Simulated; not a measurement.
Ca2Sn (Fm-3m, No. 225, 3 atoms in the cell; start mp-1009730) was calculated with dielectric-dependent PBEsol hybrid (PAW).

Run with plane-wave cutoff 460 eV, 6×6×6 k mesh, Fermi–Dirac smearing 0.01 eV, exact-exchange fraction 0.080 as found, scalar-relativistic PAW data made under PBE.

Cell (relaxed with PBEsol):

```yaml
crystal:
  lattice:
    - [0.00000, 3.73502, 3.73502]
    - [3.73502, 0.00000, 3.73502]
    - [3.73502, 3.73502, 0.00000]
  atoms:
    - { symbol: Ca, position: [0.75000, 0.75000, 0.75000] }
    - { symbol: Ca, position: [0.25000, 0.25000, 0.25000] }
    - { symbol: Sn, position: [0.00000, 0.00000, 0.00000] }
```

### Question
What does this level give for the band gap, smallest direct gap on the k points sampled and Γ–Γ gap?

### Answer

* **band gap**: 0.93 eV
* **smallest direct gap on the k points sampled**: 1.00 eV
* **Γ–Γ gap**: 2.36 eV

Spin–orbit coupling is not included.

The computed numbers hold no vibrational or temperature effects.

Cost on a shared machine: roughly 3 core-minutes.

A start named mp-… is a Materials Project structure, which need not be a measured phase.

The program is a first-principles code.
